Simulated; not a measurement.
# CaV₂O₆ (C2/m, No. 12): properties by level of theory

```json
[
 {"level (code)": "LDA", "equilibrium volume per atom (Å³/atom)": "13.12", "formation enthalpy (eV/atom)": "?"},
 {"level (code)": "r²SCAN-D4", "equilibrium volume per atom (Å³/atom)": "?", "formation enthalpy (eV/atom)": "?"}
]
```

Q: What belongs in the gaps?

A: 
- LDA, formation enthalpy (eV/atom): -2.882
- r²SCAN-D4, equilibrium volume per atom (Å³/atom): 13.73
- r²SCAN-D4, formation enthalpy (eV/atom): -2.847

Caveats: the relaxation could not lower the start's symmetry, so the cell can be a saddle point above a distorted one (LDA, r²SCAN-D4). With r²SCAN-D4, a distance in the relaxed crystal lies near a switch of the dispersion term, which can move the cell. The program's density-functional and Hartree–Fock values are scalar-relativistic unless marked +SOC, with PAW data made under PBE.

The crystal itself was run without spin with LDA and r²SCAN-D4.

Static lattice: no zero-point or thermal effects.
